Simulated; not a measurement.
Ru on the (0001) surface of wurtzite GaN (2x2 N adatom at H3; a constructed slab, bottom: 3 H on 4 bottom sites), one in a cell of 36 Å², energies for each. Energies are against an atom of hcp Ru, without zero-point or thermal terms; each row is named by its start (#2, #3: further inequivalent places of a kind).

Host crystal: wurtzite GaN, with a band gap (PBE, scalar-relativistic without spin-orbit coupling).

Level of theory: PBE (plane waves to 420 eV, PAW).

Model: 45-atom slab, 13.4 Å thick at the start with caps and adatoms under the adsorbate (thin: gaps and levels are the slab's own), 4x4x1 mesh, Fermi-Dirac 0.01 eV, dipole correction, 23 atoms held, the rest relaxed; each run with such symmetry as its start has; spin-polarised, no spin-orbit, no U, no dispersion correction.

A negative adsorption energy means that the adsorbate is more stable on the surface than in its reference. Starts that drift may end in the same place. Heights count from the host atoms within 0.3 Å of the top one. Moments of ungapped slabs depend on the mesh.

```tsv
starting site	E_ads (eV)	height (Å)	nearest host atom (Å)	bonded to	Δ work function (eV)	lateral drift (Å)	moment (μB)
top N	3.91	1.81	N 1.81	N	-1.59	0.0	2.1
over Ga at depth 1.1 Å (the adsorbate broke or entered a bond of the host)	2.48	0.86	N 1.78	Ga + N	-1.41	0.8	2.0
over Ga at depth 1.1 Å #2 (the adsorbate broke or entered a bond of the host)	1.35	0.23	N 1.72	3 Ga + N	–	1.5	2.0
hollow N-N-N over Ga at depth 1.8 Å	4.65	0.45	Ga 2.53	3 Ga	-0.65	1.7	2.1
```
